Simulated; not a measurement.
The reference is Rb in the bcc (W type) structure (space group Im-3m, No. 229; a = 5.571 Å; relaxed with 0.1 eV smearing). Axes: x, y, z lie along the cube axes.

Method: PBEsol, scalar-relativistic without spin-orbit coupling.

Before the change:

```
Quantity           Result
---------------  --------
Volume per atom  86.46 Å³
```

Modification: compressive biaxial strain of 2.50 % in the plane normal to [001], as in epitaxy on a mismatched substrate; the out-of-plane cell vector and the atoms relax.

**Question.** What happens to the volume per atom and in-plane stress?

**Answer.** The volume per atom drops by 0.268 Å³, from 86.46 Å³ to 86.20 Å³; the mean in-plane stress (compression positive) comes out as 0.016 GPa.

Stability against distortions was not tested. All final runs are without spin polarisation.
